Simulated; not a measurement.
The reference is ZrS2 in the CdI2 type structure (space group P-3m1, No. 164; a = 3.6348 Å, c = 5.7197 Å; layered, stacked along the Cartesian z axis). Axes: x lies along a and z along c of the hexagonal cell.

Modification: uniaxial strain ε_xx = −4.52 %, all other strain components held at zero; the atoms relax in the strained cell.

Levels (PAW): PBE-D3(BJ) (420 eV, scalar-relativistic without spin-orbit coupling); r2SCAN (500 eV, no SOC); HSE06 (420 eV, scalar-relativistic without spin-orbit coupling); PBE+SOC (420 eV, with spin-orbit coupling).

One geometry, relaxed with PBE-D3(BJ), under each level:

The valence-band top lists the three highest levels at Γ (Kramers pairs under SOC), from the VBM.

```json
[
 {"level": "PBE-D3(BJ)", "band gap": "0.30 eV", "lowest conduction level above the VBM at special points": "M₂ 0.30 eV; L₂ 0.47 eV; V₂ 0.69 eV; Y₂ 0.70 eV", "valence-band top at Γ": "0.00, -0.04, -0.30 eV"},
 {"level": "r2SCAN", "band gap": "0.59 eV", "lowest conduction level above the VBM at special points": "M₂ 0.59 eV; L₂ 0.77 eV; V₂ 0.98 eV; Y₂ 0.99 eV", "valence-band top at Γ": "–"},
 {"level": "HSE06", "band gap": "(withheld)", "lowest conduction level above the VBM at special points": "(withheld)", "valence-band top at Γ": "–"},
 {"level": "PBE+SOC", "band gap": "0.27 eV", "lowest conduction level above the VBM at special points": "M₂ 0.27 eV; L₂ 0.44 eV; V₂ 0.66 eV; Y₂ 0.68 eV", "valence-band top at Γ": "0.00, -0.08, -0.34 eV"}
]
```

Give the withheld HSE06 results. Under HSE06 the special points are only Γ, M₂, L₂ and V₂; Y₂ was not computed.


- HSE06, band gap: 1.01 eV
- HSE06, lowest conduction level above the VBM at special points: M₂ 1.01 eV; L₂ 1.21 eV; V₂ 1.41 eV; Γ 2.07 eV

Single points use the geometry relaxed with PBE-D3(BJ). HSE06 gaps are upper bounds (no full band path). The spin-orbit shifts are approximate. Whether these cells are dynamically stable was not tested. A zero or small gap of ZrS2 under uniaxial strain ε_xx = −4.52 % can be the functional's error rather than a property of the material. k-point labels follow each cell's own Brillouin zone.
